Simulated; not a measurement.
# ZnS: response to strain

Consider ZnS in the zinc blende structure (space group F-43m, No. 216; a = 5.3891 Å). Axes: x, y, z lie along the cube axes.

Strains are applied to the cell and any free atomic positions relax; under biaxial strain the out-of-plane vector relaxes too.

The values are results of r2SCAN, no SOC, not measurements.

Candidates:
(a) biaxial strain −0.42 %, plane normal [111], relaxed out of plane
(b) biaxial strain −2.08 %, plane normal [111], relaxed out of plane
(c) biaxial strain −1.67 %, plane normal [111], relaxed out of plane

**Question.** Order them by out-of-plane strain, lowest first.

**Answer.** (a) biaxial strain −0.42 %, plane normal [111], relaxed out of plane (+0.26 %), (c) biaxial strain −1.67 %, plane normal [111], relaxed out of plane (+1.07 %), (b) biaxial strain −2.08 %, plane normal [111], relaxed out of plane (+1.33 %)

No phonon test of stability was made.
